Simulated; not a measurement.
Gap of rock salt SnSe, (001) cell, strained to PbSe (SnSe held in this type, which need not be the stable form; held in plane at the lattice of PbSe), on one geometry relaxed at PBE.

Methods: r2SCAN (plane waves to 500 eV, PAW); HSE06 (plane waves to 420 eV, PAW). Geometries and values that name no level are of the first. Scalar-relativistic, without spin–orbit coupling. Its k-point mesh 7×7×5, Fermi–Dirac width 0.01 eV. HSE06 ran on meshes of its own (5×5×4); its edges and gaps are taken over the mesh and over extra points off it, mostly where PBE has its edges.

| level | gap (eV) |
|---|---|
| r2SCAN | ? |
| HSE06 | 0.25 |

Task: Some entries are withheld; supply them.

Result: 
- r2SCAN, gap (eV): 0.00
